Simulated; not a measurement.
InTe on CdI2 (CdI2 octahedral (1T); facing atoms over hollows or bridges; InTe a predicted or substrate-bound sheet, here free; layers strained to one cell), space group P3m1.

```yaml
crystal:
  lattice:
    - [4.24647, 0.00000, 0.00000]
    - [-2.12323, 3.67755, 0.00000]
    - [0.00000, 0.00000, 30.12000]
  atoms:
    - { symbol: I, position: [0.66667, 0.33333, 0.29356] }
    - { symbol: Cd, position: [0.00000, 0.00000, 0.35119] }
    - { symbol: I, position: [0.33333, 0.66667, 0.40864] }
    - { symbol: Te, position: [0.00000, 0.00000, 0.51821] }
    - { symbol: In, position: [0.66667, 0.33333, 0.56591] }
    - { symbol: In, position: [0.66667, 0.33333, 0.65832] }
    - { symbol: Te, position: [0.00000, 0.00000, 0.70617] }
```

The numbers are results of PBE+D3(BJ) (plane waves to 420 eV, PAW), not measurements. No spin–orbit coupling; with elements this heavy it can move edges by tenths of an eV. Its k-point mesh 9×9×1, Fermi–Dirac width 0.01 eV. A dipole correction is on.

Question: List the levels next to the gap at Γ of this cell's own (folded) zone, from the top of the valence band (the table ends after a fixed count of bands, which can cut a degenerate set).

Answer: 
| band | E − E_v (eV) |
|---|---|
| v4 | -0.158 |
| v3 | -0.067 |
| v2 | -0.042 |
| v1 | -0.042 |
| c1 | 1.667 |
| c2 | 2.298 |
| c3 | 2.716 |
| c4 | 3.586 |
